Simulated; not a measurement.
# Short convergence ladders for Mo₂N (R-3m, 3 atoms in the cell)

```yaml
crystal:
  lattice:
    - [1.44510, 0.83433, 5.01710]
    - [-1.44510, 0.83433, 5.01710]
    - [0.00000, -1.66866, 5.01710]
  atoms:
    - { symbol: Mo, position: [0.24289, 0.24289, 0.24289] }
    - { symbol: Mo, position: [0.75711, 0.75711, 0.75711] }
    - { symbol: N, position: [0.00000, 0.00000, 0.00000] }
```

Base method: LDA (PW92), default PAW files made with PBE (plane waves).

Base settings: basis.ecutwfc = 420 eV; kpoints.mp_grid.grid = 13 13 13; hamiltonian.xc = lda; hamiltonian.pseudopotentials = {kind: paw} (the program's default PAW files); scf.occupations.method = fermi_dirac; scf.occupations.width = 0.1 eV.

Core times come from one kind of shared machine, to one figure; runs under 30 s give none.

**Zone-centre phonons against the cutoff**

In this ladder: phonons.method = dfpt.

The mesh stays at the base's, so the ladder's end is converged at best in this setting alone.

Frequencies are those of the unrelaxed cell, without the LO-TO term of polar crystals.

Only quantities that move along the ladder and can be compared are tabulated.

| basis.ecutwfc | highest zone-centre frequency (cm⁻¹) | lowest optical frequency (cm⁻¹) | core time / last (rough) |
|---|---|---|---|
| 210 eV | 617.6 | 141.6 | 0.4 |
| 250 eV | 531.6 | 120.3 | 0.4 |
| 295 eV | 566.3 | 122.0 | 0.5 |
| 420 eV | 581.7 | 126.5 | 0.7 |
| 505 eV | 581.7 | 126.5 | 1 |

Coarsest basis.ecutwfc that holds the highest zone-centre frequency within 1 cm⁻¹ of the last step, with all finer ones: 420 eV; the step before is off by 15 cm⁻¹.

Coarsest basis.ecutwfc that holds the lowest optical frequency within 5 cm⁻¹ of the last step, with all finer ones: 295 eV; the step before is off by 6.2 cm⁻¹.

**Zone-centre phonons against the mesh**

In this ladder: phonons.method = dfpt.

Frequencies are those of the unrelaxed cell, without the LO-TO term of polar crystals.

Only quantities that move along the ladder and can be compared are tabulated.

```csv
kpoints.mp_grid.grid,highest zone-centre frequency (cm⁻¹),lowest optical frequency (cm⁻¹),core time / last (rough)
4 4 4,582.4,137.8,–
7 7 7,585.9,126.8,0.03
10 10 10,583.6,126.5,0.08
19 19 19,582.1,126.5,1
```

Coarsest kpoints.mp_grid.grid that holds the lowest optical frequency within 2 cm⁻¹ of the last step, with all finer ones: 7 7 7, at about 0.03 of the last step's time; the step before is off by 11 cm⁻¹.

Coarsest kpoints.mp_grid.grid that holds the highest zone-centre frequency within 2 cm⁻¹ of the last step, with all finer ones: 10 10 10, which is off by 1.5 cm⁻¹; the base's 13 13 13 mesh, in the cutoff table at 420 eV, gives 581.7 cm⁻¹.

On the base run: the starting cell comes from a database of computed structures (which also holds hypothetical and non-ambient phases and stackings), without a prior relaxation at this level. Its lattice was rescaled by up to half a per cent. Spin polarisation is off; with an odd number of electrons in the cell that forces a metal, and a magnetic state may lie lower. In the base run, with a pressure of about -15 GPa the cell is away from its equilibrium volume at this level.

Keys are those of the program.
